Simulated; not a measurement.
## Amorphous Ti20O43B2

A CHGNet melt-quench gave the starting glass, which DFT then relaxed. O atoms were pushed apart under 1.9 Å during the dynamics, to hinder bonds among them. The hot cell started wider than the set density and was brought back towards it in steps. It is the lowest in DFT energy of 2 quenches. It is a model cell: composition and starting density were chosen by hand, and all elements were melted together. No dispersion term was used.

Methods: PBE, scalar-relativistic without spin-orbit coupling; r2SCAN, scalar-relativistic without spin-orbit coupling; HSE06, scalar-relativistic without spin-orbit coupling. Geometry, pressure, stress and energy are those of the PBE run. Its sampling: a 2×2×2 Γ-centred mesh; Fermi-Dirac width 0.02 eV; no spin polarisation. Other functionals are single points at the zone centre (r2SCAN at 500 eV; exact exchange cut at the cell's faces), free to take moments where seeds were set. At PBE the levels at the filled edge of the gap are localised (band-tail or defect states).

```json
{
  "number_of_atoms_in_the_cell": "65",
  "Density (held, not predicted)": "3.47 g/cm³",
  "volume_per_atom": "12.28 Å³",
  "Pressure on a 2×2×2 Γ-centred mesh": "2.31 GPa",
  "Largest force and stress component on that mesh (the relaxation ran on the zone centre alone)": "0.13 eV/Å and 2.3 GPa",
  "Energy relative to anatase TiO2 + B2O3 (P3_121) (lowest mix at this level among the phases computed, not always the ambient ones)": "0.141 eV/atom",
  "Level gap on a 2×2×2 Γ-centred mesh (PBE)": "2.65 eV",
  "Level gap at the zone centre (PBE)": "2.71 eV",
  "Level gap at the zone centre (r2SCAN)": "3.05 eV",
  "Level gap at the zone centre (HSE06)": "4.23 eV"
}
```

Bonds are counted up to Ti-Ti 3.12 Å, Ti-O 2.46 Å, Ti-B 2.49 Å, O-O 1.58 Å, O-B 1.80 Å, B-B 1.97 Å. Two cations that share two anions don't count as bonded, nor two that share one unless they lie closer than Ti-Ti 3.04 Å, Ti-B 2.42 Å, B-B 1.80 Å.

```
Item                                                               Value
---------------------------------  -------------------------------------
Mean coordination of Ti by anions   5.30 (1 with 4, 12 with 5, 7 with 6)
Mean coordination of O             2.60 (18 with 2, 24 with 3, 1 with 4)
Mean coordination of B by anions                         3.00 (2 with 3)
Mean Ti-O bond                     1.952 Å (spread 0.140 Å, 106 counted)
Mean O-B bond                        1.374 Å (spread 0.021 Å, 6 counted)
```

Its density started from a set value of 3.47 g/cm³. The quench (nominally 300 K/ps over its main leg) was far faster than any real one, so the model tends to hold more defects than a real film. A cell of this size samples the disorder only roughly. The volume was held where the preparation left it and the shape relaxed, at a PBE pressure of 2.3 GPa. Stress components on the final sampling reach 2.3 GPa. On a 2×2×2 Γ-centred mesh force components of up to 0.13 eV/Å stay, since the relaxation ran on the zone centre alone.
